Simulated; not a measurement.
# How far to go with the k-point mesh: I (Cm, 4 atoms in the cell)

```yaml
crystal:
  lattice:
    - [2.40218, -3.64590, 0.00000]
    - [2.40218, 3.64590, 0.00000]
    - [0.00000, 0.00000, 9.81937]
  atoms:
    - { symbol: I, position: [0.84600, 0.84600, 0.88809] }
    - { symbol: I, position: [0.65400, 0.65400, 0.38300] }
    - { symbol: I, position: [0.34600, 0.34600, 0.61700] }
    - { symbol: I, position: [0.15400, 0.15400, 0.11700] }
```

Method of the run: PBE (plane waves, PAW).

Base settings: basis.ecutwfc = 420 eV; kpoints.mp_grid.grid = 6 6 3; hamiltonian.xc = pbe; hamiltonian.pseudopotentials = {kind: paw} (the program's default PAW files); scf.occupations.method = fermi_dirac; scf.occupations.width = 0.02 eV.

The second cell is the first with its lattice scaled by 0.98.

Only quantities that move along the ladder and can be compared are tabulated.

The count of work is k-points × plane waves × bands × iterations; it is no time. Core times come from one kind of shared machine, to one figure; runs under 30 s give none.

The starting cell has typed, rounded lattice constants, without a prior relaxation at this level. Its lattice was rescaled by up to half a per cent. One atom was moved a little off its site on purpose. Spin-orbit coupling is off. The program's pressure includes its estimate of the finite-basis (Pulay) stress.

Steps (kpoints.mp_grid.grid): 2 2 1; 3 3 1; 3 3 2; 4 4 2; 5 5 2; 6 6 3; 7 7 3; 8 8 4; 9 9 4; 10 10 4; 11 11 5; 12 12 5; 13 13 6; 15 15 6; 16 16 7; 18 18 8.

What is the coarsest kpoints.mp_grid.grid that holds the free energy within 0.5 meV/atom of the last step, with all finer ones?

6 6 3, at 0.049 of the last step's count of work; the step before is off by 1.0 meV/atom.

What is the coarsest kpoints.mp_grid.grid that holds the energy of the compressed cell less the first within 2 meV/atom of the last step, with all finer ones?

3 3 2, at 0.012 of the last step's count of work; the step before is off by 6.9 meV/atom.

```csv
kpoints.mp_grid.grid,free energy less the last step's (meV/atom),energy of the compressed cell less the first (meV/atom),pressure (GPa),largest difference of a force vector from the last step's (eV/Å),gap on the mesh (eV),count of work / last,core time / last (rough)
2 2 1,-24.32,30.20,1.06,0.270,1.247,0.0049,–
3 3 1,-49.33,24.03,0.71,0.152,1.296,0.0058,–
3 3 2,-1.95,30.59,1.09,0.030,1.293,0.012,–
4 4 2,1.64,31.29,1.12,0.017,1.199,0.023,–
5 5 2,1.03,31.19,1.12,0.006,1.265,0.026,–
6 6 3,0.00,30.93,1.10,0.001,1.247,0.049,–
7 7 3,-0.04,30.92,1.10,0.000,1.250,0.063,0.08
8 8 4,0.00,30.94,1.10,0.000,1.193,0.11,0.08
9 9 4,0.00,30.94,1.10,0.000,1.227,0.14,0.1
10 10 4,0.00,30.94,1.10,0.000,1.190,0.17,0.2
11 11 5,0.00,30.94,1.10,0.000,1.217,0.24,0.3
12 12 5,0.00,30.94,1.10,0.000,1.221,0.29,0.2
13 13 6,0.00,30.94,1.10,0.000,1.201,0.40,0.3
15 15 6,0.00,30.94,1.10,0.000,1.195,0.53,0.4
16 16 7,0.00,30.94,1.10,0.000,1.202,0.69,0.6
18 18 8,0.00,30.94,1.10,0.000,1.183,1.0,1
```

The energy difference between the two cells stays within 1 meV/atom of the last step's from 3 3 2 on, the total only from 6 6 3 on: much of the error is common to both cells and cancels.

The gap on the mesh jumps up and down from mesh to mesh; it is no smooth measure of convergence.

Keys are those of the program.
